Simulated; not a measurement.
A structure of La(Ga,In)O3 alloy cell GaInLa2O6 (perovskite start) off equilibrium:

```yaml
crystal:
  lattice:
    - [4.00308, 4.00312, -0.00015]
    - [-4.12035, 4.12017, -0.03018]
    - [0.03082, -0.03068, 8.12078]
  atoms:
    - { symbol: La, position: [0.98627, 0.94799, 0.98576] }
    - { symbol: La, position: [0.01097, 0.04575, 0.51436] }
    - { symbol: La, position: [0.51122, 0.44846, 0.98588] }
    - { symbol: La, position: [0.48684, 0.54563, 0.51408] }
    - { symbol: In, position: [0.49858, 0.99720, 0.25015] }
    - { symbol: Ga, position: [0.49885, 0.99707, 0.75005] }
    - { symbol: In, position: [0.99878, 0.49708, 0.24999] }
    - { symbol: Ga, position: [0.99901, 0.49683, 0.75015] }
    - { symbol: O, position: [0.40360, 0.02881, 0.98350] }
    - { symbol: O, position: [0.59401, 0.96480, 0.51649] }
    - { symbol: O, position: [0.09432, 0.52943, 0.98392] }
    - { symbol: O, position: [0.90389, 0.46441, 0.51633] }
    - { symbol: O, position: [0.18423, 0.80965, 0.30725] }
    - { symbol: O, position: [0.21341, 0.78390, 0.70079] }
    - { symbol: O, position: [0.81331, 0.18473, 0.19248] }
    - { symbol: O, position: [0.78428, 0.21034, 0.79922] }
    - { symbol: O, position: [0.31316, 0.30942, 0.30671] }
    - { symbol: O, position: [0.28478, 0.28438, 0.70081] }
    - { symbol: O, position: [0.68466, 0.68528, 0.19326] }
    - { symbol: O, position: [0.71382, 0.70991, 0.79915] }
```

Computed with PBE (plane waves to 420 eV, PAW). Scalar-relativistic, without spin–orbit coupling. Its k-point mesh 4×4×3, Fermi–Dirac width 0.01 eV.

Q: What forces act on the atoms (eV/Å, in the order given), and what is the pressure?

A: 
| atom | Fx | Fy | Fz |
|---|---|---|---|
| La1 | 0.020 | 0.025 | 0.186 |
| La2 | -0.008 | -0.006 | -0.181 |
| La3 | 0.000 | -0.025 | 0.182 |
| La4 | -0.005 | 0.018 | -0.173 |
| In5 | 0.009 | 0.012 | -0.018 |
| Ga6 | -0.005 | -0.008 | 0.000 |
| In7 | 0.004 | 0.003 | 0.007 |
| Ga8 | -0.001 | 0.009 | -0.008 |
| O9 | -0.007 | -0.019 | -0.009 |
| O10 | 0.001 | 0.032 | 0.012 |
| O11 | 0.031 | -0.005 | -0.032 |
| O12 | -0.038 | -0.003 | 0.014 |
| O13 | 0.102 | -0.007 | -0.043 |
| O14 | -0.043 | 0.022 | 0.062 |
| O15 | -0.116 | -0.008 | 0.057 |
| O16 | 0.056 | -0.017 | -0.062 |
| O17 | 0.003 | -0.073 | -0.027 |
| O18 | -0.019 | 0.029 | 0.069 |
| O19 | 0.009 | 0.069 | 0.025 |
| O20 | 0.008 | -0.048 | -0.062 |

Pressure: 0.49 GPa.
